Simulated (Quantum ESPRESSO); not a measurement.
Quantum ESPRESSO run on LaCo2 (Fd-3m, 6 atoms in the cell): self-consistent single point.

Computed with LDA (PZ), GBRV 1.5 ultrasoft (LDA) pseudopotentials (plane waves; Quantum ESPRESSO).

```yaml
crystal:
  lattice:
    - [-3.59911, 0.00000, 3.59911]
    - [0.00000, 3.59911, 3.59911]
    - [-3.59911, 3.59911, 0.00000]
  atoms:
    - { symbol: La, position: [0.75000, 0.75000, 0.75000] }
    - { symbol: La, position: [0.50000, 0.50000, 0.50000] }
    - { symbol: Co, position: [0.12500, 0.12500, 0.62500] }
    - { symbol: Co, position: [0.12500, 0.62500, 0.12500] }
    - { symbol: Co, position: [0.12500, 0.12500, 0.12500] }
    - { symbol: Co, position: [0.62500, 0.12500, 0.12500] }
```

Reference input (self-consistent single point, DFT, LDA (PZ), plane waves, GBRV 1.5 ultrasoft (LDA) pseudopotentials): ecutwfc = 50 Ry; ecutrho = 400 Ry; occupations = smearing; smearing = marzari-vanderbilt; degauss = 0.0036749 Ry; potentials = {La: la_lda_v1.uspp.F.UPF, Co: co_lda_v1.2.uspp.F.UPF}; K_POINTS = automatic 5 5 5 0 0 0; conv_thr = 1e-10 Ry; mixing_beta = 0.5. This run's input differs from it in these lines:

```diff
@@ -17,3 +17,3 @@
   smearing = 'marzari-vanderbilt',
-  degauss = 0.0036749,
+  degauss = 0.02205,
 /
```

Log, with long lists cut:

```
     Self-consistent Calculation

     iteration #  1     ecut=    50.00 Ry     beta= 0.50

     total energy              =   -1293.03184324 Ry
     estimated scf accuracy    <     158.10448173 Ry

     iteration #  2     ecut=    50.00 Ry     beta= 0.50

     total energy              =   -1397.43936561 Ry
     estimated scf accuracy    <     325.85254106 Ry

     iteration #  3     ecut=    50.00 Ry     beta= 0.50

     total energy              =   -1396.56773443 Ry
     estimated scf accuracy    <      70.88770882 Ry

   [... 31 blocks of this kind left out ...]

     iteration # 35     ecut=    50.00 Ry     beta= 0.50

     negative rho (up, down):  9.363E-02 0.000E+00

     total energy              =   -1397.81265968 Ry
     estimated scf accuracy    <          2.6E-10 Ry

     iteration # 36     ecut=    50.00 Ry     beta= 0.50

     negative rho (up, down):  9.363E-02 0.000E+00
     End of self-consistent calculation

     the Fermi energy is    17.1383 ev

!    total energy              =   -1397.81265968 Ry
     estimated scf accuracy    <          4.7E-11 Ry
     smearing contrib. (-TS)   =       0.01618254 Ry
     internal energy E=F+TS    =   -1397.82884222 Ry

     convergence has been achieved in  36 iterations

     negative rho (up, down):  9.363E-02 0.000E+00

     Forces acting on atoms (cartesian axes, Ry/au):

     atom    1 type  1   force =     0.00000000    0.00000000   -0.00000000
   [... zero for the other atoms too ...]

     Total force =     0.000000     Total SCF correction =     0.000000

     negative rho (up, down):  9.363E-02 0.000E+00
          total   stress  (Ry/bohr**3)                   (kbar)     P=      -77.33
  -0.00052564   0.00000000   0.00000000          -77.33        0.00        0.00
   0.00000000  -0.00052564  -0.00000000            0.00      -77.33       -0.00
   0.00000000  -0.00000000  -0.00052564            0.00       -0.00      -77.33

   JOB DONE.
```

The run converged in 36 iterations. Against the reference run the free energy rises by 17.0 meV/atom and the pressure goes from -7.61 to -7.73 GPa.

The starting cell comes from a database of computed structures (which also holds hypothetical and non-ambient phases and stackings), without a prior relaxation at this level. Spin polarisation is off. With a pressure of about -8 GPa the cell is away from its equilibrium volume at this level.

Cost on one core of a shared machine: roughly 7 min.
